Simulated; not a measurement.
# Worked sum: energy of the reaction between neutral defects in BP (zinc blende, F-43m)

Consider the energy of the reaction between neutral defects in BP (zinc blende, F-43m). Reaction: cell B + 1/2 H2 (gas) → cell A. Negative: the products are lower in energy.

A: a supercell of 64 sites of BP (zinc blende, F-43m) with Se on a P site (4 B at 2.08–2.10 Å); H off the lattice sites (3 P at 1.93 Å and 1 Se at 1.98 Å and 3 B at 2.28 Å); the closest two of these centres are 2.0 Å apart; spin state with PBE: run without spin.

B: a supercell of 64 sites of BP (zinc blende, F-43m) with Se on a P site (4 B at 2.08 Å); an odd number of electrons; spin state with PBE: no moments.

Setting: static, neutral cells (PAW) whose structures rest at the PBE level. The program runs with its PAW set soft_1. Other levels take these structures. The lattices are those relaxed with PBE, so at other levels the solids can be strained. Larger cells are relaxed from a start prepared with the learned potential CHGNet, on a coarser mesh till forces fall under 0.03 eV/Å, which some starts already meet. A dispersion term (D3(BJ), or D4 for r2SCAN) was computed beside these levels and is taken off wherever the name lacks it. Space groups of crystals are read within 0.01 Å. Cell A has symmetry R3m within 0.02 Å and got no random move, so less symmetric positions, which may lie lower, weren't tried.

Total energies of the cells in eV, at zero smearing width. They compare only within one column; the weights balance every element.

```csv
cell,atoms,weight,r2SCAN
A: BP:H_i + Se_P,65,+1,-34064.67319
B: BP:Se_P,64,−1,-34050.56612
H2 (gas),2,−1/2,-31.88931
```

r2SCAN: (-34064.67319) − (-34050.56612) − 1/2 × (-31.88931) = 1.838 eV.

What follows from the r2SCAN value: Per mole of the reaction as written, 1.838 eV × 96.485 = 177.3 kJ.
